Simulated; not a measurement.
# Response to strain in hypothetical Pm-3n SiC

The parent structure is SiC (space group Pm-3n, No. 223; a = 5.3574 Å; a hypothetical phase, not in the database extracts checked). Axes: x, y, z lie along the cube axes.

Strains are applied to the cell and any free atomic positions relax; under biaxial strain the out-of-plane vector relaxes too.

Levels (PAW): PBE (420 eV, no SOC); PBEsol (420 eV, without spin-orbit coupling).

The base cell above is that of PBE; each level relaxes its own structures.

```tsv
case	shift of the gap caused by the change, PBE	shift of the gap caused by the change, PBEsol
biaxial strain −2.15 %, plane normal [001], relaxed out of plane	-0.21 eV	?
isotropic strain +2.54 %	-0.04 eV	?
uniaxial strain ε_zz = −1.31 %	-0.18 eV	-0.19 eV
tensor shear ε_yz = −0.73 %	-0.02 eV	-0.02 eV
```

Some entries are withheld; estimate them.


- biaxial strain −2.15 %, plane normal [001], relaxed out of plane, shift of the gap caused by the change, PBEsol: -0.21 eV
- isotropic strain +2.54 %, shift of the gap caused by the change, PBEsol: -0.02 eV

The two levels differ by at most about 0.02 eV. Near ties aside, they put the cases in the same order.

Gaps are Kohn–Sham eigenvalue differences; semilocal functionals usually give less than the measured gap. No phonon test of stability was made.
